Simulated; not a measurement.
# Point defects in SiSe2

Start from a 12-atom supercell of SiSe2 (space group Ibam, No. 72; conventional cell a = 6.3014 Å, b = 9.3016 Å, c = 5.8556 Å; supercell edges 8.60, 6.33 and 6.33 Å; made of chains) at its relaxed geometry.

One neutral defect a cell, atoms relaxed at fixed cell.

Calculations: PBEsol, no spin-orbit coupling.

| variant | largest displacement of a host atom from its site in the perfect cell | pressure |
|---|---|---|
| perfect supercell | – | 0.0 GPa |
| Si vacancy | 1.43 Å | -0.4 GPa |
| Pb on a Se site | (withheld) | (withheld) |
| Si on a Se site (antisite), unshaken start | 0.56 Å | -0.5 GPa |
| Se interstitial (started 2.41 Å from the nearest host atom), unshaken start | 0.38 Å | 0.6 GPa |
| Li interstitial (started 2.41 Å from the nearest host atom) | 0.21 Å | -0.3 GPa |

Task: Some entries are withheld; estimate them.

Result: 
- Pb on a Se site, largest displacement of a host atom from its site in the perfect cell: 0.41 Å
- Pb on a Se site, pressure: 0.8 GPa

In so small a cell the defect repeats every few ångströms: this is an ordered compound, not a dilute defect. A case with no gap was solved on a k-mesh chosen for an insulator, which is coarse for it. The Se interstitial started off an inversion centre, unshaken, and relaxed to a structure with inversion symmetry, which may be a saddle; the Si antisite ended with no symmetry. The other defects started slightly shaken. Seeded moments were not kept for Si vacancy, Pb on a Se site, Si on a Se site (antisite) and Se interstitial (started 2.41 Å from the nearest host atom) and more. No dispersion term is included in the PBEsol runs.
